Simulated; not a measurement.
**HfO2 under a change: uniaxial strain ε_yy = +0.79 %**

The reference is HfO2 in the fluorite structure (space group Fm-3m, No. 225; a = 5.098 Å). Axes: x, y, z lie along the cube axes.

The change: the cell is stretched by 0.79 % along y with no lateral relaxation, atoms relaxed at fixed cell.

Level of theory: PBE, PAW, cutoff 420 eV, without spin-orbit coupling, earlier PAW set. k-mesh 11×11×11 (Γ-centred); smearing 0.05 eV (Fermi–Dirac).

- Volume per atom: 11.13 Å³ (base 11.04 Å³)
- Energy relative to the base (free energy F): +1.2 meV/atom
- Pressure (mean of the normal stresses, compression positive): -1.90 GPa (base 0.00 GPa)
- Band gap: 3.70 eV (base 3.75 eV)
- Gap character: direct at X
- Electron mass: 1.2 mₑ along k, 0.75 mₑ across (at X) (base 1.2 mₑ along k, 0.74 mₑ across (at X))
- Stress (xx, yy, zz, yz, xz, xy; compression positive): (-0.73, -4.24, -0.73, 0.00, 0.00, 0.00) GPa

Cost of the whole job for the changed cell (relaxation, final SCF and bands): about 11 core-seconds (a rough figure).

With Hf present, leaving out spin-orbit coupling can change the band edges. Effective masses come from finite differences of ±0.01 Å⁻¹. Along k means along the line from Γ to the band edge. No phonon test of stability was made. This is not the structure that HfO2 has at room temperature and ambient pressure. Labels are those of the standard path for the cell's own space group.
